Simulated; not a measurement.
Structures of equal composition on the (111) surface of fcc Pt: a pseudomorphic layer of Ni in the host's stacking; a pseudomorphic layer of Ni in the other hollow. The slabs share one bottom face, and each structure is named by its start. These are constructed structures in small cells; real faces may alloy, dewet or reconstruct in larger ones, and not all known structures of the face are among them. Slabs of six Pt layers under the Ni layer, Fermi-Dirac smearing of 0.1 eV. Bottom of the slabs: a bare face, its two planes held. Relaxed from the named starts with such symmetry as they have, on meshes of like density; energies extrapolated to zero smearing; no spin-orbit coupling, no U. Spin-polarised runs, if any, are marked in brackets, and their order is one that fits the cell; the others ran without spin.

The numbers are results of PBE (plane waves to 420 eV, PAW), not measurements.

Question: Put the candidates in order of energy per 1x1 cell, lowest first, for PBE.

Answer: a pseudomorphic layer of Ni in the host's stacking (0.000 eV [spin, 1.2 μB a cell]), a pseudomorphic layer of Ni in the other hollow (0.060 eV [spin, 1.2 μB a cell])
